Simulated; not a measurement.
For ZrO2 (P4₂/nmc, No. 137; high-temperature phase), rVV10 (PAW) gives:

```
Quantity               Value
-------------------  -------
lattice parameter a  3.637 Å
c axis length        5.292 Å
```

### Question
What does PBE0 (PAW) give for the same quantities?

### Answer

- lattice constant a: 3.589 Å (drops by 1.3 %)
- lattice parameter c: 5.201 Å (shrinks by 1.7 %)

Changes are worked out from the printed values.

Unless a cell is named, each level is at its own relaxed cell (rVV10 11.67, PBE0 11.16 Å³/atom).

The program's density-functional and Hartree–Fock values are scalar-relativistic unless marked +SOC, with PAW data made under PBE.
